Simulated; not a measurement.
```
CELL_PARAMETERS angstrom
      2.55654     0.00000     0.00000
     -1.27827     2.21402     0.00000
      0.00000     0.00000    16.85841
ATOMIC_POSITIONS crystal
  B  0.00000 0.00000 0.00025
  N  0.00000 0.00000 0.09411
  B  0.66667 0.33333 0.12526
  N  0.66667 0.33333 0.21839
  B  0.33333 0.66667 0.24964
  N  0.33333 0.66667 0.34355
  B  0.66667 0.33333 0.37498
  N  0.66667 0.33333 0.46882
  B  0.33333 0.66667 0.50025
  N  0.33333 0.66667 0.59411
  B  0.66667 0.33333 0.62526
  N  0.66667 0.33333 0.71839
  B  0.00000 0.00000 0.74964
  N  0.00000 0.00000 0.84355
  B  0.66667 0.33333 0.87498
  N  0.66667 0.33333 0.96882
```

Level of theory: PBE (plane waves to 420 eV, PAW). Scalar-relativistic, without spin–orbit coupling; PBE gaps are too small against experiment. Its k-point mesh 9×9×2, Fermi–Dirac width 0.01 eV.

**Question.** Which polytype is this, and how does it compare with the cubic form?

**Answer.** BN 8H (hchhhchh), stacking ACBCBCAC, hexagonality 75 %, space group P6_3mc (a stacking that need not occur in nature); +12.2 meV/atom against 3C, layer spacing over a = 0.8243 (ideal 0.8165).
